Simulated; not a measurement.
Consider a periodic stack without vacuum, rock-salt TaN (1 1 0) on monoclinic HfO2 (0 1 0), one O vacancy in the substrate about 2 Å from each interface (film strained to the substrate, started from cuts of the bulks and a machine-learned relaxation; slabs Hf24O42 and N24Ta24, which can lie off the formulas): substrate slab Hf24O42, film N24Ta24, surface cells [[0, -1], [2, -1]] and [[1, 1], [0, 4]], film strained by -1.1 and -0.2 %, outermost planes O/O and NTa/NTa as cut, which need not be the usual terminations and can put a slab off its formula. Its start:

```yaml
crystal:
  lattice:
    - [5.35245, 0.00000, 0.01234]
    - [7.08497, 10.17663, 0.02979]
    - [2.36469, 0.45967, 26.31042]
  atoms:
    - { symbol: Hf, position: [0.23570, 0.38420, 0.07524] }
    - { symbol: Hf, position: [0.76333, 0.86456, 0.09123] }
    - { symbol: Hf, position: [0.51794, 0.10523, 0.00736] }
    - { symbol: Hf, position: [0.59781, 0.65381, 0.05642] }
    - { symbol: Hf, position: [0.54131, 0.13907, 0.18393] }
    - { symbol: Hf, position: [0.06904, 0.63046, 0.17789] }
    - { symbol: Hf, position: [0.76468, 0.36912, 0.16195] }
    - { symbol: Hf, position: [0.24494, 0.86388, 0.16312] }
    - { symbol: O, position: [0.32394, 0.45535, 0.13642] }
    - { symbol: O, position: [0.78435, 0.97501, 0.14024] }
    - { symbol: O, position: [0.00159, 0.03406, 0.20609] }
    - { symbol: O, position: [0.52854, 0.53366, 0.20131] }
    - { symbol: O, position: [0.91057, 0.91716, 0.03075] }
    - { symbol: O, position: [0.05960, 0.56534, 0.04225] }
    - { symbol: O, position: [0.78178, 0.47536, 0.09887] }
    - { symbol: O, position: [0.32034, 0.96168, 0.10931] }
    - { symbol: O, position: [0.21239, 0.73037, 0.11923] }
    - { symbol: O, position: [0.23087, 0.25101, 0.12918] }
    - { symbol: O, position: [0.73013, 0.71120, 0.12485] }
    - { symbol: Hf, position: [0.20160, 0.35903, 0.27837] }
    - { symbol: Hf, position: [0.70470, 0.85464, 0.27833] }
    - { symbol: Hf, position: [0.01914, 0.13233, 0.26272] }
    - { symbol: Hf, position: [0.52612, 0.63533, 0.26125] }
    - { symbol: Hf, position: [0.47227, 0.12753, 0.37651] }
    - { symbol: Hf, position: [0.98116, 0.63093, 0.37722] }
    - { symbol: Hf, position: [0.66766, 0.35755, 0.36017] }
    - { symbol: Hf, position: [0.17201, 0.85016, 0.36004] }
    - { symbol: O, position: [0.21729, 0.46095, 0.33493] }
    - { symbol: O, position: [0.71770, 0.95709, 0.33414] }
    - { symbol: O, position: [0.92783, 0.02505, 0.39835] }
    - { symbol: O, position: [0.44006, 0.52432, 0.40205] }
    - { symbol: O, position: [0.49035, 0.03034, 0.23714] }
    - { symbol: O, position: [0.00371, 0.52954, 0.23476] }
    - { symbol: O, position: [0.73183, 0.46115, 0.30190] }
    - { symbol: O, position: [0.23318, 0.95715, 0.30359] }
    - { symbol: O, position: [0.58522, 0.27696, 0.21716] }
    - { symbol: O, position: [0.08739, 0.76678, 0.22167] }
    - { symbol: O, position: [0.63377, 0.22057, 0.31470] }
    - { symbol: O, position: [0.14605, 0.71596, 0.31752] }
    - { symbol: O, position: [0.13287, 0.21923, 0.32231] }
    - { symbol: O, position: [0.64642, 0.71467, 0.31960] }
    - { symbol: O, position: [0.07981, 0.27373, 0.22317] }
    - { symbol: O, position: [0.58386, 0.77440, 0.21851] }
    - { symbol: Hf, position: [0.15033, 0.36186, 0.47621] }
    - { symbol: Hf, position: [0.60952, 0.84378, 0.47853] }
    - { symbol: Hf, position: [0.94601, 0.12414, 0.45191] }
    - { symbol: Hf, position: [0.44015, 0.62666, 0.46213] }
    - { symbol: Hf, position: [0.32695, 0.07859, 0.60538] }
    - { symbol: Hf, position: [0.09442, 0.59577, 0.59458] }
    - { symbol: Hf, position: [0.62793, 0.32894, 0.55558] }
    - { symbol: Hf, position: [0.04182, 0.85992, 0.55310] }
    - { symbol: O, position: [0.17949, 0.45072, 0.53885] }
    - { symbol: O, position: [0.59580, 0.94415, 0.53784] }
    - { symbol: O, position: [0.78315, 0.02822, 0.59823] }
    - { symbol: O, position: [0.56936, 0.47247, 0.60069] }
    - { symbol: O, position: [0.42438, 0.02057, 0.43388] }
    - { symbol: O, position: [0.93186, 0.53010, 0.43705] }
    - { symbol: O, position: [0.70297, 0.43677, 0.49919] }
    - { symbol: O, position: [0.12022, 0.96355, 0.49764] }
    - { symbol: O, position: [0.50633, 0.26774, 0.41353] }
    - { symbol: O, position: [0.00358, 0.76472, 0.42031] }
    - { symbol: O, position: [0.59183, 0.21992, 0.50627] }
    - { symbol: O, position: [0.05032, 0.70588, 0.51530] }
    - { symbol: O, position: [0.50431, 0.72249, 0.51542] }
    - { symbol: O, position: [0.01633, 0.26632, 0.41887] }
    - { symbol: O, position: [0.50517, 0.76235, 0.41508] }
    - { symbol: N, position: [0.08779, 0.49798, 0.66074] }
    - { symbol: N, position: [0.15786, 0.73730, 0.61762] }
    - { symbol: N, position: [0.24579, 0.97407, 0.66204] }
    - { symbol: N, position: [0.20399, 0.22359, 0.66119] }
    - { symbol: N, position: [0.65610, 0.23058, 0.72613] }
    - { symbol: N, position: [0.64562, 0.48372, 0.72130] }
    - { symbol: N, position: [0.64334, 0.72569, 0.72018] }
    - { symbol: N, position: [0.66721, 0.97739, 0.72392] }
    - { symbol: N, position: [0.08615, 0.24857, 0.77906] }
    - { symbol: N, position: [0.07278, 0.48766, 0.78078] }
    - { symbol: N, position: [0.08410, 0.73927, 0.78333] }
    - { symbol: N, position: [0.09303, 0.98746, 0.78454] }
    - { symbol: N, position: [0.61909, 0.95878, 0.84294] }
    - { symbol: N, position: [0.61539, 0.22881, 0.83893] }
    - { symbol: N, position: [0.60516, 0.48619, 0.84322] }
    - { symbol: N, position: [0.61035, 0.72114, 0.84487] }
    - { symbol: N, position: [0.04945, 0.98460, 0.89620] }
    - { symbol: N, position: [0.03143, 0.24508, 0.89708] }
    - { symbol: N, position: [0.02992, 0.48593, 0.90150] }
    - { symbol: N, position: [0.03343, 0.73103, 0.90522] }
    - { symbol: N, position: [0.54456, 0.71620, 0.97963] }
    - { symbol: N, position: [0.53463, 0.97658, 0.95516] }
    - { symbol: N, position: [0.54417, 0.22904, 0.95343] }
    - { symbol: N, position: [0.55059, 0.46930, 0.96185] }
    - { symbol: Ta, position: [0.15456, 0.35625, 0.71352] }
    - { symbol: Ta, position: [0.13872, 0.59726, 0.72357] }
    - { symbol: Ta, position: [0.15858, 0.86716, 0.72122] }
    - { symbol: Ta, position: [0.17235, 0.10537, 0.72154] }
    - { symbol: Ta, position: [0.65626, 0.35713, 0.66833] }
    - { symbol: Ta, position: [0.55673, 0.62966, 0.66528] }
    - { symbol: Ta, position: [0.75223, 0.83677, 0.66980] }
    - { symbol: Ta, position: [0.72576, 0.10679, 0.66658] }
    - { symbol: Ta, position: [0.12179, 0.10498, 0.83771] }
    - { symbol: Ta, position: [0.10891, 0.35483, 0.83966] }
    - { symbol: Ta, position: [0.10739, 0.59895, 0.84273] }
    - { symbol: Ta, position: [0.11296, 0.84489, 0.84350] }
    - { symbol: Ta, position: [0.59387, 0.10956, 0.78266] }
    - { symbol: Ta, position: [0.57882, 0.37137, 0.78242] }
    - { symbol: Ta, position: [0.57191, 0.61870, 0.78293] }
    - { symbol: Ta, position: [0.60024, 0.85425, 0.78295] }
    - { symbol: Ta, position: [0.04667, 0.85216, 0.95659] }
    - { symbol: Ta, position: [0.04271, 0.10868, 0.94922] }
    - { symbol: Ta, position: [0.03999, 0.35780, 0.95921] }
    - { symbol: Ta, position: [0.06369, 0.58550, 0.96184] }
    - { symbol: Ta, position: [0.54084, 0.84529, 0.90990] }
    - { symbol: Ta, position: [0.54316, 0.10791, 0.89533] }
    - { symbol: Ta, position: [0.53619, 0.36835, 0.90230] }
    - { symbol: Ta, position: [0.52952, 0.61331, 0.91267] }
```

The start was prepared with a machine-learned potential, and the result is one local minimum, with the in-plane cell held and forces under 0.04 eV/Å; the film can end far from its bulk form.

These are PBE (plane waves to 420 eV, PAW) values and carry that method's errors. No spin–orbit coupling; the runs are not spin-polarised; PBE gaps are too small against experiment. Its k-point mesh 6×3×1, Fermi–Dirac width 0.05 eV.

Predict the relaxed interface.


* **period**: 25.61 Å
* **heights between the nearest atoms of the two slabs at the two interfaces**: 0.60 and 0.87 Å
* **Hf–Ta contacts across the interfaces within 1.22 times the sum of covalent radii**: 32, mean 3.39 Å
* **Hf–N contacts across the interfaces within 1.22 times the sum of covalent radii**: 10, mean 2.25 Å
* **O–Ta contacts across the interfaces within 1.22 times the sum of covalent radii**: 6, mean 2.10 Å
